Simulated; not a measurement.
Partial pair distribution functions of a relaxed model of amorphous C₁₀₀, broadened by 0.06 Å; density 2.37 g/cm³. Computed with PBE-D3(BJ), scalar-relativistic without spin-orbit coupling (plane waves to 420 eV, PAW).

It comes from a melt-quench run on a machine-learned potential (CHGNet), relaxed afterwards by DFT. The hot cell started wider than the set density and was brought back towards it in steps. It is the lowest in DFT energy of 2 quenches. It is a model cell: composition and starting density were chosen by hand, and all elements were melted together. The geometry includes D3(BJ) dispersion. A short ab initio anneal came between quench and relaxation. Its density started from a set value of 3.27 and ended at 2.37 g/cm³. Cooling (nominally 820 K/ps over its main leg) ran many orders faster than in experiment, which tends to leave more defects and strain. One small periodic cell is one sample of the glass; other quenches scatter about these values. The volume was free in the relaxation, at fixed shape. Stress components on the final sampling reach 5.3 GPa. On a 2×2×2 Γ-centred mesh force components of up to 0.18 eV/Å stay, since the relaxation ran on one k-point at (1/4, 1/4, 1/4).

| r (Å) | g C-C |
|---|---|
| 1.15 | 0.01 |
| 1.25 | 0.29 |
| 1.35 | 2.20 |
| 1.45 | 4.01 |
| 1.55 | 2.68 |
| 1.65 | 0.74 |
| 1.75 | 0.07 |
| 1.85 | 0.00 |
| 1.95 | 0.01 |
| 2.05 | 0.05 |
| 2.15 | 0.14 |
| 2.25 | 0.46 |
| 2.35 | 1.48 |
| 2.45 | 2.12 |
| 2.55 | 1.88 |
| 2.65 | 1.20 |
| 2.75 | 0.85 |
| 2.85 | 0.85 |
| 2.95 | 0.79 |
| 3.05 | 0.69 |
| 3.15 | 0.73 |
| 3.25 | 0.88 |
| 3.35 | 0.98 |
| 3.45 | 0.93 |
| 3.55 | 1.05 |
| 3.65 | 1.27 |
| 3.75 | 1.35 |
| 3.85 | 1.08 |
| 3.95 | 0.91 |
| 4.05 | 0.85 |
| 4.15 | 0.90 |
| 4.25 | 0.98 |
| 4.35 | 0.98 |
| 4.45 | 0.96 |
| 4.55 | 0.97 |
| 4.65 | 1.06 |

Within 1.80 Å each C has 3.22 C neighbours on average.
